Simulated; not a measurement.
Several settings converged on LaBi3 (Pm-3m, 4 atoms in the cell)

```yaml
crystal:
  lattice:
    - [4.99672, 0.00000, 0.00000]
    - [0.00000, 4.99672, 0.00000]
    - [0.00000, 0.00000, 4.99672]
  atoms:
    - { symbol: La, position: [0.00000, 0.00000, 0.00000] }
    - { symbol: Bi, position: [0.50000, 0.00000, 0.50000] }
    - { symbol: Bi, position: [0.00000, 0.50000, 0.50000] }
    - { symbol: Bi, position: [0.50000, 0.50000, 0.00000] }
```

Base method: LDA (PW92), default PAW files made with PBE (plane waves).

Base settings: basis.ecutwfc = 420 eV; kpoints.mp_grid.grid = 7 7 7; hamiltonian.xc = lda; hamiltonian.pseudopotentials = {kind: paw} (the program's default PAW files); scf.occupations.method = gaussian; scf.occupations.width = 0.1 eV.

Core times come from one kind of shared machine, to one figure; runs under 30 s give none.

**Zone-centre phonons against the cutoff**

In this ladder: phonons.method = dfpt.

The mesh stays at the base's, so the ladder's end is converged at best in this setting alone.

Frequencies are those of the unrelaxed cell, without the LO-TO term of polar crystals.

Only quantities that move along the ladder and can be compared are tabulated.

```csv
basis.ecutwfc,highest zone-centre frequency (cm⁻¹),lowest optical frequency (cm⁻¹),core time / last (rough)
210 eV,82.3,45.4,–
295 eV,92.3,67.1,0.3
420 eV,90.6,66.3,0.5
630 eV,90.5,66.3,1
```

Coarsest basis.ecutwfc that holds the highest zone-centre frequency within 5 cm⁻¹ of the last step, with all finer ones: 295 eV, at about 0.3 of the last step's time; the step before is off by 8.2 cm⁻¹.

Coarsest basis.ecutwfc that holds the lowest optical frequency within 10 cm⁻¹ of the last step, with all finer ones: 295 eV, at about 0.3 of the last step's time; the step before is off by 21 cm⁻¹.

**The force threshold of a relaxation**

On LaBi₃ (P4mm, 4 atoms in the cell): one atom moved by 0.15 angstrom.

In this ladder: relax = atoms.

The mesh stays at the base's, so the ladder's end is converged at best in this setting alone.

Only quantities that move along the ladder and can be compared are tabulated.

```tsv
relax.f_tol	largest force left (eV/Å)	relaxation steps
0.2 eV/Å	0.0193	2
0.05 eV/Å	0.0190	3
0.02 eV/Å	0.0190	3
0.001 eV/Å	0.0003	5
```

The largest force left shows where each relaxation stopped, and is no property that converges with the threshold. The runs at 0.05 and 0.02 eV/Å stop after the same number of steps with the same force left, already below both thresholds.

On the base run: the starting cell comes from a database of computed structures (which also holds hypothetical and non-ambient phases and stackings), without a prior relaxation at this level. Its lattice was rescaled by up to half a per cent. In the base run, with a pressure of about -3 GPa the cell is away from its equilibrium volume at this level.

Keys are those of the program.
